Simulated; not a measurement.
A 95-atom cell of Ge on the Al site + N vacancy in wurtzite AlN, charge +1, off equilibrium (a step of a relaxation). Method: PBE, PAW (plane waves to 420 eV). 2×2×2 shifted k-points, spin-polarised from a moment of 1 μB. The relaxation began from the geometry relaxed at the charge before, with small random moves.

```
95
Lattice="9.391 0.000 0.000 0.000 10.844 0.000 0.000 0.000 10.036" Properties=species:S:1:pos:R:3 pbc="T T T"
Ge     0.008     1.846     5.087
Al     0.005     3.652     2.412
Al     1.565     0.895     2.389
Al     1.586     4.506     5.021
N     -0.001     1.810     1.855
N     -0.021     3.645     4.292
N      1.612     0.854     4.311
N      1.587     4.534     1.897
Al     0.002     1.815     9.965
Al     0.004     3.507     7.586
Al     1.515     0.929     7.575
Al     1.581     4.538    10.036
N      0.009     3.668     9.502
N      1.604     0.886     9.466
N      1.538     4.513     6.928
Al     0.009     7.233     5.010
Al     0.007     9.027     2.502
Al     1.570     6.333     2.504
Al     1.534     9.951     4.980
N      0.002     7.226     1.899
N     -0.025     9.048     4.395
N      1.568     6.323     4.418
N      1.565     9.919     1.905
Al     0.001     7.228    10.019
Al     0.017     9.060     7.547
Al     1.553     6.313     7.510
Al     1.578     9.924    10.035
N      0.005     7.241     6.925
N      0.008     9.035     9.421
N      1.569     6.336     9.422
N      1.539     9.963     6.904
Al     3.137     1.776     4.995
Al     3.139     3.625     2.497
Al     4.704     0.908     2.508
Al     4.704     4.520     5.005
N      3.154     1.828     1.900
N      3.167     3.610     4.429
N      4.700     0.907     4.420
N      4.704     4.528     1.900
Al     3.152     1.819    10.032
Al     3.108     3.643     7.506
Al     4.702     0.903     7.503
Al     4.700     4.519    10.021
N      3.127     1.792     6.924
N      3.135     3.616     9.421
N      4.702     0.908     9.411
N      4.696     4.521     6.924
Al     3.131     7.231     5.005
Al     3.134     9.043     2.498
Al     4.702     6.336     2.498
Al     4.703     9.946     5.005
N      3.132     7.233     1.907
N      3.132     9.040     4.425
N      4.700     6.333     4.412
N      4.702     9.952     1.903
Al     3.140     7.233    10.018
Al     3.129     9.057     7.512
Al     4.705     6.331     7.516
Al     4.702     9.953    10.023
N      3.122     7.230     6.919
N      3.136     9.036     9.428
N      4.705     6.330     9.431
N      4.700     9.946     6.915
Al     6.240     1.800     4.995
Al     6.259     3.622     2.506
Al     7.866     0.900     2.419
Al     7.817     4.509     5.024
N      6.245     1.827     1.899
N      6.263     3.609     4.450
N      7.790     0.866     4.343
N      7.812     4.536     1.901
Al     6.247     1.813    10.039
Al     6.247     3.592     7.526
Al     7.903     0.954     7.637
Al     7.812     4.534    10.039
N      6.309     1.814     6.952
N      6.264     3.616     9.421
N      7.800     0.909     9.478
N      7.887     4.452     6.920
Al     6.267     7.228     5.013
Al     6.261     9.038     2.499
Al     7.833     6.327     2.503
Al     7.820     9.921     4.992
N      6.259     7.233     1.901
N      6.271     9.038     4.420
N      7.826     6.325     4.422
N      7.829     9.917     1.897
Al     6.265     7.237    10.025
Al     6.277     9.051     7.508
Al     7.837     6.311     7.515
Al     7.826     9.916    10.033
N      6.281     7.232     6.921
N      6.265     9.038     9.425
N      7.824     6.337     9.428
N      7.845     9.975     6.947
```

### Question
Which atoms (counted from 1) feel the largest forces, and how much energy is released by the end of this relaxation?

### Answer

```csv
atom,Fx,Fy,Fz,size (eV/Å)
Al74,-1.49,-0.97,-1.04,2.06
Al10,0.14,1.65,0.09,1.66
Al11,1.35,-0.66,-0.18,1.51
Ge1,-0.09,-0.53,-1.35,1.45
N6,0.50,-0.38,1.30,1.44
N7,-0.76,1.03,0.62,1.42
```
Relaxation lowers the energy by 0.76 eV.
